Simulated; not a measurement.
Starting geometry of a relaxation of a model of amorphous Al$_{30}$O$_{33}$N$_{8}$, as a machine-learned potential (CHGNet) and a short ab initio anneal left it, thermal displacements included (the thermostat lags, so the frame can be far hotter than the set 300 K). It is a model cell: composition and starting density were chosen by hand, and all elements were melted together.

```
CELL_PARAMETERS angstrom
      9.29103     0.00000     0.00000
      0.00000     9.29103     0.00000
      0.00000     0.00000     9.29103
ATOMIC_POSITIONS crystal
  Al 0.61204 0.06683 0.87415
  Al 0.77132 0.46061 0.75698
  Al 0.63874 0.56563 0.15716
  Al 0.44984 0.36650 0.90764
  Al 0.96965 0.16548 0.82697
  Al 0.88142 0.02847 0.05556
  Al 0.54331 0.60026 0.69217
  Al 0.97268 0.32438 0.55732
  Al 0.89810 0.35918 0.24310
  Al 0.23634 0.78367 0.90776
  Al 0.69064 0.45743 0.45016
  Al 0.60198 0.84696 0.37603
  Al 0.34176 0.52744 0.10788
  Al 0.90669 0.84348 0.38507
  Al 0.81899 0.67831 0.60396
  Al 0.97026 0.71190 0.11706
  Al 0.05194 0.47855 0.94962
  Al 0.73086 0.77972 0.92218
  Al 0.31204 0.06796 0.40131
  Al 0.21001 0.34690 0.38752
  Al 0.72726 0.09393 0.54046
  Al 0.41853 0.64337 0.39455
  Al 0.28717 0.08326 0.76393
  Al 0.42949 0.88486 0.12544
  Al 0.04274 0.12300 0.28914
  Al 0.05599 0.98430 0.60873
  Al 0.49246 0.30444 0.57985
  Al 0.34606 0.82354 0.63886
  Al 0.24633 0.20799 0.02771
  Al 0.09549 0.62841 0.49365
  O  0.33209 0.24410 0.49573
  O  0.31662 0.46994 0.29016
  O  0.74973 0.70341 0.42606
  O  0.97894 0.91522 0.18819
  O  0.86120 0.91144 0.92649
  O  0.89931 0.13460 0.58100
  O  0.22690 0.18239 0.22422
  O  0.13137 0.16907 0.71229
  O  0.72142 0.43028 0.25552
  O  0.18146 0.91535 0.73955
  O  0.94177 0.37470 0.81125
  O  0.38382 0.69148 0.78134
  O  0.43858 0.97026 0.29399
  O  0.61553 0.05745 0.68011
  O  0.08219 0.12264 0.99156
  O  0.77848 0.17647 0.90054
  O  0.31569 0.70194 0.05994
  O  0.63176 0.26257 0.45558
  O  0.25614 0.71143 0.49803
  O  0.86118 0.16784 0.20829
  O  0.74281 0.97800 0.38415
  O  0.77388 0.67050 0.06947
  O  0.52887 0.44440 0.06344
  O  0.59046 0.91052 0.99057
  O  0.34544 0.99952 0.58585
  O  0.94025 0.45447 0.09138
  O  0.99390 0.66574 0.30493
  O  0.51413 0.77466 0.54691
  O  0.07943 0.67971 0.95094
  O  0.51947 0.50785 0.50654
  O  0.30239 0.94733 0.00019
  O  0.15000 0.45649 0.53813
  O  0.12649 0.01964 0.43962
  N  0.41140 0.17379 0.87832
  N  0.24690 0.41252 0.97332
  N  0.01976 0.30323 0.35999
  N  0.84192 0.48552 0.55969
  N  0.52160 0.70080 0.23500
  N  0.98049 0.79021 0.57891
  N  0.73047 0.65599 0.76910
  N  0.56130 0.40468 0.74147
```

These are PBE, scalar-relativistic without spin-orbit coupling (plane waves to 420 eV, PAW) values and carry that method's errors. Sampling: the zone centre alone; Fermi-Dirac width 0.02 eV; no spin polarisation. The cell may change its shape at fixed volume.

Bonds are counted up to Al-Al 2.66 Å, Al-O 2.34 Å, Al-N 2.46 Å, O-O 1.58 Å, O-N 1.64 Å, N-N 1.70 Å. Two cations that share two anions don't count as bonded, nor two that share one unless they lie closer than Al-Al 2.59 Å.

What does the relaxation do?

The energy falls by 169 meV/atom in 12 steps, and the largest force component goes from 4.62 to 0.016 eV/Å. The run converged. Stress components of up to 1.7 GPa stay. Mean coordination at one set of cut-offs (metal atoms count anions alone where O, N, F or Cl are present): Al 4.40 to 4.43, O 3.03 to 3.06, N 4.00 to 4.00.

How do the atoms move (Å, apart from the cell's own change and a common shift)?


```csv
atom,dx,dy,dz
O36,0.01,-0.28,0.64
O38,-0.05,0.63,-0.15
Al29,-0.04,-0.65,-0.02
O34,-0.52,-0.33,-0.05
Al8,0.43,0.35,0.21
O48,0.29,-0.04,0.43
O49,0.12,0.35,-0.35
O56,0.42,0.16,0.21
Al23,-0.10,0.31,-0.34
O31,0.19,0.22,-0.36
O44,0.07,-0.37,0.19
O42,-0.25,0.26,-0.20
Al30,0.07,0.34,-0.22
O41,-0.22,0.09,0.34
O50,0.37,-0.07,-0.16
O32,-0.14,0.37,-0.06
O46,-0.14,-0.25,0.28
O55,0.20,0.32,-0.10
Al5,-0.34,0.20,0.00
O45,-0.25,-0.02,-0.29
O62,0.08,0.36,0.04
O61,-0.23,-0.08,0.28
O47,0.29,-0.10,-0.20
O51,0.03,-0.16,0.31
N67,0.05,-0.11,0.33
Al24,0.07,-0.33,-0.04
Al14,-0.18,-0.23,-0.17
Al7,-0.23,0.24,0.02
Al20,0.03,0.32,-0.01
Al28,-0.04,0.21,-0.24
O35,0.15,-0.17,-0.18
Al16,-0.06,-0.28,-0.01
N65,0.02,-0.27,0.06
N70,-0.26,0.06,-0.02
Al27,0.05,0.23,-0.12
O37,0.02,-0.25,-0.01
N66,0.07,0.07,0.23
Al2,-0.21,0.00,0.12
N71,-0.21,0.11,0.05
Al11,0.23,0.07,-0.02
Al21,-0.02,-0.08,0.22
Al17,0.18,-0.13,-0.02
Al26,-0.16,-0.15,0.01
Al4,-0.15,-0.15,-0.05
N64,-0.07,-0.20,0.02
N69,-0.06,0.02,-0.20
Al19,0.12,0.09,-0.12
Al25,0.09,0.06,0.14
O40,0.03,0.17,-0.02
O57,0.18,0.02,0.00
Al1,-0.16,-0.06,0.02
O52,0.00,-0.14,-0.10
Al9,0.07,-0.07,-0.14
O33,-0.03,-0.16,0.02
O60,0.02,-0.01,-0.16
O43,0.15,-0.05,0.03
O39,0.13,0.03,0.08
Al6,0.12,-0.04,-0.09
Al13,-0.03,-0.12,-0.09
N68,0.10,0.05,0.10
O54,-0.08,-0.11,-0.01
O59,0.00,-0.13,-0.01
Al12,-0.05,-0.07,0.08
O53,-0.08,0.01,-0.07
Al22,-0.05,-0.06,-0.08
Al15,0.04,0.02,0.06
Al3,0.01,-0.03,-0.04
O58,-0.03,-0.04,-0.02
Al18,-0.01,0.04,-0.01
O63,-0.04,-0.01,0.00
Al10,-0.01,0.01,0.03
```
